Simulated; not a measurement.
Subject: the surface energy of the Ir(110) slab, the mean of its two faces. Reaction: 12 Ir (fcc) → cell A.

Cell A: a slab of Ir (fcc, Fm-3m) cut along (110), 12 atoms, rectangular cell of 3.87 × 2.74 Å (10.6 Å²), symmetry Pmmn, 14.8 Å thick under 16 Å of vacuum, in-plane vectors held at the crystal's; planes from bottom to top: Ir × 12; all atoms within 0.5 Å of the crystal's sites, so no reconstruction; spin state with PBE: run without spin, k-point mesh 12×17×1.
```
CELL_PARAMETERS angstrom
      3.87175     0.00000     0.00000
      0.00000     2.73774     0.00000
      0.00000     0.00000    31.05759
ATOMIC_POSITIONS crystal
  Ir 0.00000 0.75000 0.29992
  Ir 0.50000 0.25000 0.26195
  Ir 0.00000 0.75000 0.39013
  Ir 0.50000 0.25000 0.34655
  Ir 0.00000 0.75000 0.47775
  Ir 0.50000 0.25000 0.43355
  Ir 0.00000 0.75000 0.56645
  Ir 0.50000 0.25000 0.52225
  Ir 0.00000 0.75000 0.65345
  Ir 0.50000 0.25000 0.60987
  Ir 0.00000 0.75000 0.73805
  Ir 0.50000 0.25000 0.70008
```

Reference: Ir (fcc, Fm-3m), 1 atom in the cell, a perfect crystal on lattice vectors that match the other cells'; spin state with PBE: run without spin, k-point mesh 12×17×33 on the run's own vectors.

All numbers come from an electronic-structure code, plane waves with PAW, the program's default PAW set, cutoff 420 eV. The structures are at rest with PBE, within the held lattices. Neutral cells; Fermi-Dirac smearing of at most 0.10 eV in the solids, energies taken to zero width. A dispersion term (D3(BJ), or D4 for r2SCAN) was computed beside these levels and is taken off wherever the name lacks it. No zero-point or thermal terms. Cells are local rest points, mostly with their start's symmetry. The runs are scalar-relativistic, without spin-orbit coupling. No correction for cell size.

Q: What is the computed value (PBE)?

A: 2.91 J/m², for 12 Ir (fcc) → cell A.
